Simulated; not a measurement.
The reference is LaCuSeO (space group P4/nmm, No. 129; a = 4.016 Å, c = 8.637 Å). Axes: x, y, z lie along a, b, c of the conventional cell.

One thing is altered: uniaxial stress, 0.5 GPa compression along x; all other stress components relax to zero.

Levels (PAW): PBEsol (420 eV, no SOC); r2SCAN (500 eV, no spin-orbit coupling).

The geometry is relaxed with PBEsol.

| Item | Result |
|---|---|
| PBEsol lowest conduction level above the VBM at special points | Γ 1.41 eV; Z 1.46 eV; X 2.05 eV; Y 2.06 eV |
| PBEsol pressure | 0.17 GPa |
| PBEsol width of the top valence band | 1.37 eV |

**Question.** Predict the lowest conduction level above the VBM at special points, pressure and width of the top valence band from r2SCAN.

**Answer.** The lowest conduction level above the VBM at special points changes from Γ 1.41 eV; Z 1.46 eV; X 2.05 eV; Y 2.06 eV to Γ 1.80 eV; Z 1.88 eV; X 2.48 eV; Y 2.50 eV; the pressure goes up by 3.827 GPa, from 0.17 GPa to 3.99 GPa; the width of the top valence band decreases by 0.05 eV, from 1.37 eV to 1.32 eV.

Single points use the geometry relaxed with PBEsol. Their cutoffs differ, which shifts pressures a little. The levels and masses belong to the bands next to the band gap. Load acts through the strain it causes; cell and atoms are relaxed under it. Beyond what the load breaks, stability against distortions was not tested. No Hubbard U is applied. The final runs are not spin-polarised. k-point labels follow each cell's own Brillouin zone.
